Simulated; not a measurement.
A self-consistent single point of a (001) slab of Tl (cut from a parent of space group no. 194; 4 atoms in the cell) with the program.

Level of theory: PBE (plane waves, PAW).

The change in words: vacuum of 6 angstrom (first run: 14 Å); efield.axis: default → 3; efield.dipole_correction: default → true. Reference geometry:
```
Tl
1.0
    3.44962     0.00000     0.00000
   -1.72481     2.98746     0.00000
    0.00000     0.00000    22.25521
Tl
4
Direct
  0.66667   0.33333   0.43818
  0.33333   0.66667   0.31453
  0.66667   0.33333   0.68547
  0.33333   0.66667   0.56182
```

Reference input (self-consistent single point, DFT, PBE, plane waves, default PAW files): basis.ecutwfc = 30.9 Ry; kpoints.mp_grid.grid = 10 10 1; hamiltonian.xc = pbe; hamiltonian.pseudopotentials = {kind: paw} (the program's default PAW files); scf.occupations.method = gaussian; scf.occupations.width = 0.0073 Ry. This run's input differs from it in these lines:

Input:
```diff
@@ -5,8 +5,8 @@
     - [-1.72481000, 2.98745900, 0.00000000]
-    - [0.00000000, 0.00000000, 22.25520900]
+    - [0.00000000, 0.00000000, 14.25521400]
   atoms:
-    - { symbol: Tl, position: [0.66666700, 0.33333300, 0.43817600] }
-    - { symbol: Tl, position: [0.33333300, 0.66666700, 0.31453300] }
-    - { symbol: Tl, position: [0.66666700, 0.33333300, 0.68546700] }
-    - { symbol: Tl, position: [0.33333300, 0.66666700, 0.56182400] }
+    - { symbol: Tl, position: [0.66666700, 0.33333300, 0.40348100] }
+    - { symbol: Tl, position: [0.33333300, 0.66666700, 0.21044900] }
+    - { symbol: Tl, position: [0.66666700, 0.33333300, 0.78955100] }
+    - { symbol: Tl, position: [0.33333300, 0.66666700, 0.59651900] }
 basis:
@@ -18,2 +18,5 @@
   pseudopotentials: { kind: paw }
+efield:
+  axis: 3
+  dipole_correction: true
 scf:
@@ -23,3 +26,2 @@
   eigenvalues: true
-  stress: true
```

Output (repeated stretches shortened):

```
SCF iter   1: F=—  HF=-45776.274307 eV  |F-HF|=—  |Δ(HF+E_count)|=         —  Δρ=1.65e-3  dr2=2.62e-2  ethr=1.77e-3  p=0.000 e·Å  D=6.49e-14 V/Å  ΔV_dip=-0.00 eV  dr2_dipole=1.24e-7  V_vac-E_F(+/−)=2.64/2.93 eV  ⟨swp⟩=6.1  Hψ=1870  notcnv=0
all-band conjugate gradients solve this SCF's bands
efield: sawtooth ramp at fractional position 0.9500 (placed from the atoms, in the widest stretch of the axis that holds none …
   [... lines left out ...]
WARN: efield: at this solve's end the planar-averaged density reaches 5.09e-2 e/Å³ inside the ramp window [0.8799, 0.1201] (bound 1e-5 e/Å³) …
SCF 1 converged in 7 iterations: F = -45776.264209 eV  dr2 = 1.41e-8
Free energy (F): -45776.264209 eV
Internal energy: -45776.250814 eV  (E = F + TS)
E sigma→0 (E₀):  -45776.257511 eV
Entropy (-TS):   -0.013395 eV (-3.349 meV/atom)
Fermi energy:    7.499646 eV
Dipole field:    D = 0.000003 V/Å  (p = 0.000002 e·Å, saw-weighted, corrected)
Work function:   Φ+ = withheld (plateau slope 4.4e0 eV/Å)   Φ− = withheld (plateau slope 3.0e0 eV/Å)
Levels:          The Fermi level and band energies are counted from a zero that moves with the ramp; work functions are not
Vacuum region:   at the solve's end the planar-averaged density reaches 5.09e-2 e/Å³ inside the ramp window [0.8799, 0.1201] (bound 1e-5 e/Å³)
--- Forces (eV/Å), atoms counted from 1 ---
  atom   1  Tl    -0.00000000     0.00000000     0.11363998
  atom   2  Tl    -0.00000000    -0.00000000    -0.18805131
  atom   3  Tl     0.00000000     0.00000000     0.18804935
  atom   4  Tl     0.00000000    -0.00000000    -0.11363985
```

The run converged in 7 iterations. Against the reference run the free energy goes down by 12.3 meV/atom and the largest force goes from 0.160 to 0.188 eV/Å.

The starting cell has typed, rounded lattice constants, without a prior relaxation at this level. The slab is cut from that crystal, and its faces are unrelaxed. Its lattice was rescaled by up to half a per cent.
